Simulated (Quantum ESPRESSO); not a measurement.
A self-consistent single point of the (111) slab of NiSi2 (cut from a parent of space group no. 225; 6 atoms in the cell) with Quantum ESPRESSO.

Method: PBE, PSlibrary PAW (PBE) pseudopotentials (plane waves; Quantum ESPRESSO).

```xyz
6
Lattice="3.8140 0.0000 0.0000 1.9070 3.3030 0.0000 0.0000 0.0000 18.6711" Properties=species:S:1:pos:R:3 pbc="T T T"
Ni     0.0000     0.0000     7.7785
Ni     1.9070     1.1010    10.8926
Si     3.8140     2.2020     7.0000
Si     1.9070     1.1010     8.5570
Si     0.0000     0.0000    10.1141
Si     3.8140     2.2020    11.6711
```

Reference input (self-consistent single point, DFT, PBE, plane waves, PSlibrary PAW (PBE) pseudopotentials): ecutwfc = 50 Ry; ecutrho = 300 Ry; occupations = smearing; smearing = gaussian; degauss = 0.0073499 Ry; potentials = {Ni: Ni.pbe-n-kjpaw_psl.1.0.0.UPF, Si: Si.pbe-n-kjpaw_psl.1.0.0.UPF}; K_POINTS = automatic 5 5 1 0 0 0; conv_thr = 1e-10 Ry; mixing_beta = 0.4. This run's input differs from it in these lines:

```diff
@@ -14,4 +14,4 @@
    ntyp = 2,
-   ecutwfc = 50,
-   ecutrho = 300,
+   ecutwfc = 60,
+   ecutrho = 360,
    occupations = 'smearing',
```

Log, with long lists cut:

```
     Self-consistent Calculation

     iteration #  1     ecut=    60.00 Ry     beta= 0.40

---- Real-time Memory Report at c_bands before calling an iterative solver
           636 MiB given to the printing process from OS
           140 MiB allocation reported by mallinfo(arena+hblkhd)
------------------

     negative rho (up, down):  1.122E-06 0.000E+00

     total energy              =    -557.71075561 Ry
     estimated scf accuracy    <       1.35454690 Ry

     iteration #  2     ecut=    60.00 Ry     beta= 0.40

---- Real-time Memory Report at c_bands before calling an iterative solver
   [... lines left out ...]
           717 MiB given to the printing process from OS
           191 MiB allocation reported by mallinfo(arena+hblkhd)
------------------

     negative rho (up, down):  1.445E-05 0.000E+00

     total energy              =    -558.34735082 Ry
     estimated scf accuracy    <          1.5E-09 Ry

     iteration # 15     ecut=    60.00 Ry     beta= 0.40

---- Real-time Memory Report at c_bands before calling an iterative solver
           717 MiB given to the printing process from OS
           191 MiB allocation reported by mallinfo(arena+hblkhd)
------------------

     negative rho (up, down):  1.445E-05 0.000E+00
     End of self-consistent calculation

     the Fermi energy is     0.9579 ev

!    total energy              =    -558.34735082 Ry
     estimated scf accuracy    <          5.0E-11 Ry
     smearing contrib. (-TS)   =      -0.00165048 Ry
     internal energy E=F+TS    =    -558.34570034 Ry

      -> PAW hartree energy AE =     185.27014280 Ry
      -> PAW hartree energy PS =    -184.58082320 Ry
      -> PAW xc energy AE      =    -418.56122403 Ry
      -> PAW xc energy PS      =     105.40074263 Ry
      -> total E_H with PAW    =     548.74815640 Ry
      -> total E_XC with PAW   =    -421.26927761 Ry

     convergence has been achieved in  15 iterations

     negative rho (up, down):  1.445E-05 0.000E+00

     Forces acting on atoms (cartesian axes, Ry/au):

   [... lines left out ...]
     Total force =     0.022866     Total SCF correction =     0.000026
   [... lines left out ...]

     negative rho (up, down):  1.445E-05 0.000E+00
          total   stress  (Ry/bohr**3)                   (kbar)     P=       -6.51
  -0.00005221   0.00000000   0.00000000           -7.68        0.00        0.00
   0.00000000  -0.00005221  -0.00000000            0.00       -7.68       -0.00
   0.00000000   0.00000000  -0.00002824            0.00        0.00       -4.15

   JOB DONE.
```

The run converged in 15 iterations. Against the reference run the free energy goes down by 2.9 meV/atom and the largest force hardly changes (0.356 to 0.355 eV/Å).

The starting cell has typed, rounded lattice constants, without a prior relaxation at this level. The slab is cut from that crystal, and its faces are unrelaxed. Its lattice was rescaled by up to half a per cent. Spin polarisation is off.

Cost on one core of a shared machine: roughly 2 min.
